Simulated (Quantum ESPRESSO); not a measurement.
Convergence series on CaO (Fm-3m, 2 atoms in the cell)

```xyz
2
Lattice="0.0000 2.3817 2.3817 2.3817 0.0000 2.3817 2.3817 2.3817 0.0000" Properties=species:S:1:pos:R:3 pbc="T T T"
Ca     0.0000     0.0000     0.0000
O      2.3817     2.3817     2.3817
```

Method: PBEsol, GBRV 1.5 ultrasoft (PBESOL) pseudopotentials (plane waves; Quantum ESPRESSO).

The starting cell comes from a database of computed structures (which also holds hypothetical and non-ambient phases and stackings), without a prior relaxation at this level. Its lattice was rescaled by a random factor within 2.5 % of one.

Held fixed: ecutwfc = 40 Ry; ecutrho = 200 Ry; occupations = fixed; potentials = {Ca: ca_pbesol_v1.uspp.F.UPF, O: o_pbesol_v1.2.uspp.F.UPF}; K_POINTS = automatic 12 12 12 0 0 0; nbnd = 12; mixing_beta = 0.7.

ΔF is the free energy per atom less that of the last row (7.3e-14 Ry).

The series runs over conv_thr = 0.0073 Ry; 0.00073 Ry; 7.3e-05 Ry; 7.3e-06 Ry; 7.3e-07 Ry; 7.3e-08 Ry; 1e-08 Ry; 7.3e-10 Ry; 7.3e-12 Ry; 7.3e-14 Ry.

### Question
From which setting on does the energy stay within 2 meV/atom of the last one?

### Answer
From conv_thr = 0.00073 Ry on; the one before it is off by 7.4 meV/atom.

```
conv_thr    ΔF (meV/atom)  pressure (GPa)  gap on the mesh (eV)  iterations
----------  -------------  --------------  --------------------  ----------
0.0073 Ry             7.4           10.55                 3.702           4
0.00073 Ry           0.05            1.09                 3.529           5
7.3e-05 Ry           0.05            1.09                 3.529           5
7.3e-06 Ry           0.00            0.45                 3.547           6
7.3e-07 Ry           0.00            0.45                 3.547           6
7.3e-08 Ry           0.00            0.37                 3.549           7
1e-08 Ry             0.00            0.38                 3.549           8
7.3e-10 Ry           0.00            0.36                 3.549           9
7.3e-12 Ry           0.00            0.37                 3.549          11
7.3e-14 Ry           0.00            0.37                 3.549          13
```

Gaps are taken between levels on the mesh.
